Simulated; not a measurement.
Output of an unnamed-code run (abridged):

```
WARN basis.ecutwfc = 420 eV, the default
WARN dft: RAYON_NUM_THREADS=1 ignored (pool sized by the plan → 1); use --threads N
Pseudopotentials: kind: paw
Pseudopotential: Cs, paw, valence charge 9
Pseudopotential: Cr, paw, valence charge 14
Pseudopotential: I, paw, valence charge 17
Crystal: 8 atoms, lattice volume = 389.324 Å³
Basis set: ecut = 420 eV, 7593 PW (Γ), exchange–correlation on 120×120×90 points (8 copies of the dense FFT grid, shifted against one another)
Bands: 72, of which v1, the nominal top of the filled ones, is band 57 counted from 1 (56 counted from 0)
Symmetry: 8 space group operations
Space group: Cmcm (ITA 63), of the structure as read, at distance tolerance 7.3e-5 Å
Magnetic group: BNS 63.457 (UNI 555), of the structure as read, at distance tolerance 7.3e-5 Å
k-points: 12 of 36
PAW frozen core: Cs, regenerated for the run's functional, and the local potential with it
PAW frozen core: Cr, regenerated for the run's functional, and the local potential with it
PAW frozen core: I, regenerated for the run's functional, and the local potential with it
Initial density: superposition of atomic densities (chi_scale 0.1, normalization cell, long waves kept (reshape's long-wave potential 0.01 eV rms))
Starting moments: Σ|m| = 6 μB on 2 of 8 sites
Initial wavefunctions: pseudopotential atomic-orbital guess
Eigensolver: davidson
Functional: x = pbesol(κ = 0.804, μ = 0.12345679012345678), c = pbesol(β = 0.046)
SCF iter   1: F=—  HF=-47607.374766 eV  |F-HF|=—  |Δ(HF+E_count)|=         —  Δρ=5.49e-2 (↑5.49e-2 ↓3.24e-2)  dr2=9.46e0  dr2_m=6.05e0  M=9.800 μB ∫|m|=9.812 μB  β_m=0.30  ethr=3.10e-3  ⟨swp⟩=9.9  Hψ=7739  notcnv=0  defer=3
Mixer restart at iter 1: flushing history
all-band conjugate gradients solve this SCF's bands
preconditioner: auto → Kerker (q_TF=auto, 2.223 Å⁻¹)
spin=Collinear: Kerker preconditioning applied to the charge; magnetization (m = ρ↑ − ρ↓) channel mixes plain (no charge-response kernel on spin).
SCF iter   2: F=—  HF=-47605.255711 eV  |F-HF|=—  |Δ(HF+E_count)|=    2.12e0  Δρ=3.07e-2 (↑3.07e-2 ↓2.36e-2)  dr2=4.45e0  dr2_m=2.26e0  M=9.778 μB ∫|m|=9.804 μB  β_m=0.52  ethr=3.10e-3  ⟨swp⟩=3.2  Hψ=2476  notcnv=0  defer=167
preconditioner: auto → none
   [... lines left out ...]
SCF iter  10: F=—  HF=-47603.370028 eV  |F-HF|=—  |Δ(HF+E_count)|=   3.33e-5  S|Δr|=    0.00e0  Δρ=1.98e-4 (↑1.98e-4 ↓3.45e-5)  dr2=2.62e-4  dr2_m=2.76e-5  M=9.954 μB ∫|m|=10.021 μB  β_m=0.37  ethr=4.93e-8  ⟨swp⟩=2.5  Hψ=3057  notcnv=0  defer=157  recentre
SCF iter  11: F=—  HF=-47603.369985 eV  |F-HF|=—  |Δ(HF+E_count)|=   4.32e-5  S|Δr|=    0.00e0  Δρ=6.15e-5 (↑6.15e-5 ↓8.27e-6)  dr2=1.45e-5  dr2_m=3.90e-6  M=9.956 μB ∫|m|=10.023 μB  β_m=0.45  ethr=4.93e-8  ⟨swp⟩=2.5  Hψ=3046  notcnv=0  defer=157
SCF iter  12: F=—  HF=-47603.369985 eV  |F-HF|=—  |Δ(HF+E_count)|=   2.61e-7  S|Δr|=    0.00e0  Δρ=6.67e-6 (↑6.67e-6 ↓5.08e-6)  dr2=1.31e-7  dr2_m=1.00e-7  M=9.955 μB ∫|m|=10.023 μB  β_m=0.46  ethr=1.27e-8  ⟨swp⟩=2.0  Hψ=2435  notcnv=0  defer=157
SCF iter  13: F=-47603.369985 eV  HF=-47603.369985 eV  |F-HF|=3.11e-8  |Δ(HF+E_count)|=   2.46e-7  S|Δr|=    0.00e0  Δρ=2.30e-6 (↑2.01e-6 ↓2.30e-6)  dr2=2.77e-8  dr2_m=1.05e-8  M=9.955 μB ∫|m|=10.023 μB  ethr=8.77e-11  ⟨swp⟩=17.8  Hψ=10003  notcnv=0
SCF 1 converged in 13 iterations: F = -47603.369985 eV  dr2 = 2.77e-8
WARN: an SCF from antiferromagnetic starting moments (0.00, 0.00, -4.21, 4.21, 0.00, 0.00, 0.00, 0.00 Bohr magnetons, atom by atom) was not made, by what the …
Stability not checked (fill_not_monotonic)
SCF converged after 13 iterations
Magnetization: 9.9555 μB (61.9777 up, 52.0223 down)
Absolute magnetization: 10.0248 μB (∫|ρ↑−ρ↓|, with the PAW one-centre terms)
Spin contamination: 0.0412 ħ² per cell (⟨S²⟩ above its minimum at these occupations)
Per-site moments (μB) at R_I (Å): [(0.01062335726899705, 1.6267160422422842), (0.010623357268997394, 1.6267160422422842), (4.226196807525731, 1.2066378095237884), (4.226196807525732, 1.2066378095237884), (0.010357419545784745, 1.2066378095237884), [...]
Free energy (F): -47603.369985 eV
Harris-Foulkes:  -47603.369985 eV  (|F-HF|=3.11e-8)
Internal energy: -47603.371031 eV  (E = F + TS)
E sigma→0 (E₀):  -47603.370334 eV
Entropy (-TS):   0.001046 eV (0.131 meV/atom)
Fermi energy:    5.692250 eV
--- Per-component energies (eV) ---
  E_band       = -2422.502923
  E_kinetic    = 1528.982834
  E_local      = -17066.902262  (includes V_loc(G=0)·N_el)
  E_nonlocal   = 630.501597
  E_hartree    = 7695.807682
  E_xc         = -1006.022265
  E_vxc        = -1000.583894  (∫ρ·V_xc dr)
  E_paw        = -31173.655877  (= ΣΔE_a)
  E_vpaw       = -1906.101598  (= ΣTr[D̂ρ^β])
   [... lines left out ...]
  max |Σ_I F_I| component: 3.16e-29 eV/Å
--- Stress (GPa, compression-positive) ---
       -1.498252       0.000000       0.000000
        0.000000      -0.983639       0.000000
        0.000000       0.000000      -1.218051
  P = ⅓ Tr σ = -1.2333 GPa (-12.333 kbar)
  The stress holds the Pulay correction. Without it, at fixed plane waves, as pw.x and ABINIT print it: P = -1.2424 GPa
--- Band table (eV; the first three rows and the last of 24) ---
  k-point 0 ↑: bands = ["-66.6767", "-66.6741", "-40.5315", "-40.5313", "-40.5312", "-40.5309", "-40.5303", "-40.5299", "-40.5296", "-40.5293", "-40.5064", "-40.5063", "-40.5060", "-40.5059", "-40.4815", "-40.4815", "-40.4811", "-40.4811", [...]
  k-point 1 ↑: bands = ["-66.6763", "-66.6744", "-40.5315", "-40.5313", "-40.5311", "-40.5310", "-40.5301", "-40.5299", "-40.5297", "-40.5295", "-40.5064", "-40.5063", "-40.5060", "-40.5059", "-40.4815", "-40.4814", "-40.4812", "-40.4811", [...]
  k-point 2 ↑: bands = ["-66.6754", "-66.6754", "-40.5314", "-40.5314", "-40.5311", "-40.5311", "-40.5298", "-40.5298", "-40.5298", "-40.5298", "-40.5064", "-40.5064", "-40.5059", "-40.5059", "-40.4813", "-40.4813", "-40.4813", "-40.4813", [...]
  k-point 11 ↓: bands = ["-62.5761", "-62.5761", "-40.5322", "-40.5322", "-40.5319", "-40.5319", "-40.5293", "-40.5293", "-40.5292", "-40.5292", "-40.5042", "-40.5042", "-40.5038", "-40.5038", "-40.4769", "-40.4769", "-40.4769", "-40.4769", [...]
```

The structure:

```
CELL_PARAMETERS angstrom
      4.37474    -6.82993     0.00000
      4.37474     6.82993     0.00000
      0.00000     0.00000     6.51496
ATOMIC_POSITIONS crystal
  Cs 0.34041 0.65959 0.75000
  Cs 0.65959 0.34041 0.25000
  Cr 0.00000 0.00000 0.50000
  Cr 0.00000 0.00000 0.00000
  I  0.14125 0.32977 0.25000
  I  0.85875 0.67023 0.75000
  I  0.32977 0.14125 0.75000
  I  0.67023 0.85875 0.25000
```
Moments meant for the start (each program seeds them in its own way; μB, in the order of the atoms Cs Cs Cr Cr I I I I): 0.0 0.0 3.0 3.0 0.0 0.0 0.0 0.0.

Problem. Reconstruct the input of this run.

Solution. Other spellings and defaults could give the same log, and not every line can be read from it. The input that was run (DFT, PBEsol, plane waves, PAW files made with PBE):

Unnamed-code input:
```yaml
# CsCrI2
crystal:
  lattice:
    - [4.374745, -6.829935, 0.000000]
    - [4.374745, 6.829935, 0.000000]
    - [0.000000, 0.000000, 6.514960]
  atoms:
    - { symbol: Cs, position_ang: [4.374745, 2.179979, 4.886220] }
    - { symbol: Cs, position_ang: [4.374745, -2.179979, 1.628740] }
    - { symbol: Cr, position_ang: [0.000000, 0.000000, 3.257480], spin: 3.0 }
    - { symbol: Cr, position_ang: [0.000000, 0.000000, 0.000000], spin: 3.0 }
    - { symbol: I, position_ang: [2.060592, 1.287579, 1.628740] }
    - { symbol: I, position_ang: [6.688898, -1.287579, 4.886220] }
    - { symbol: I, position_ang: [2.060592, -1.287579, 4.886220] }
    - { symbol: I, position_ang: [6.688898, 1.287579, 1.628740] }
kpoints:
  mp_grid: { grid: [3, 3, 4] }
hamiltonian:
  xc: pbesol
  pseudopotentials: { paw: { folder: ./paw }, kind: paw }
magnetization:
  spin_polarized: true
scf:
  occupations: { method: cold, width: 0.0073 Ry }
output:
  forces: true
  eigenvalues: true
  stress: true
```

The starting cell comes from a database of computed structures (which also holds hypothetical and non-ambient phases and stackings), without a prior relaxation at this level. Spin-orbit coupling is off. The magnetic order is the one reached from the typed start; others were not searched systematically. The program warned that, by what it read of turns of the moments, another magnetic order lies lower. The unnamed code's pressure includes its estimate of the finite-basis (Pulay) stress.

The unnamed code is a program for electronic structure.
